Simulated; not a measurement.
Seebeck coefficient (μV/K, mean over directions) of p-type ZnSe (F-43m) against carrier density, PBEsol with spin-orbit coupling, rigid bands. Computed gap 1.11 eV; densities at which minority carriers matter at this gap, or further valleys turn the trend, are left out. Conductivity mass 0.66 mₑ (harmonic mean over directions), N_v = 2.5e19 cm⁻³ at 300 K.

| hole density | 300 K | 500 K |
|---|---|---|
| 1e16 cm⁻³ | 888 | 964 |
| 1e17 cm⁻³ | 690 | [?] |
| 1e18 cm⁻³ | 492 | [?] |
| 3e18 cm⁻³ | 398 | 473 |
| 1e19 cm⁻³ | 297 | 371 |
| 3e19 cm⁻³ | 209 | 280 |
| 1e20 cm⁻³ | 127 | 188 |
| 3e20 cm⁻³ | 75 | 121 |
| 1e21 cm⁻³ | 45 | 75 |

### Question
Some entries are withheld; supply them.

### Answer

- 1e17 cm⁻³, 500 K: 766
- 1e18 cm⁻³, 500 K: 567

Rigid bands with a gap fixed in temperature, one relaxation time for all states, no polarons or phonon drag, and whether or not such doping can be reached.
